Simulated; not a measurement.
Model: Si(100) 2x1 dimer surface, one row of 4 dimers, 5 layers, bottom layer H-capped and fixed, every top atom capped by H; cell 7.7 x 15.3 Å; about 5 Å thick over the host's atoms, 24 atoms held; the lower dihydride is canted and the layers over it are shifted sideways by a few tenths of an Å, alike in all states. Calculation: PBE-D3(BJ) (plane waves to 420 eV, PAW). k mesh 2 x 1 x 1. Some slab states were started with spin and the others were run without it. No spin-orbit coupling. Results hold for this slab, coverage and mesh. All energies are electronic energies at 0 K, without vibrations. Each state was relaxed from one prepared geometry.

One Br a cell is brought to Si(100)-2x1:H. Relaxed result near the molecule:

```
atom    x (Å)  y (Å)  z (Å)
------  -----  -----  -----
Si(5)   8.693  6.387  6.475
Si(7)   4.741  6.391  6.501
H(30)   8.854  4.304  9.074
H(31)   4.557  4.281  9.080
H(60)   4.549  8.469  9.088
H(61)   8.849  8.445  9.076
Br(a0)  6.690  6.378  8.740
```

Q: What is the adsorption energy against the free Br and the slab before, and how much of it is dispersion?

A: -1.14 eV (negative: bound); the D3 term gives -0.30 eV of it, the free Br being spin-polarised. Its closest contacts to the rest of the cell: Br(a0)...Si(7) 2.97 Å, Br(a0)...H(61) 3.01 Å, Br(a0)...H(31) 3.01 Å.

This adsorbed start lies 0.24 eV over the lowest one found with the same atoms.
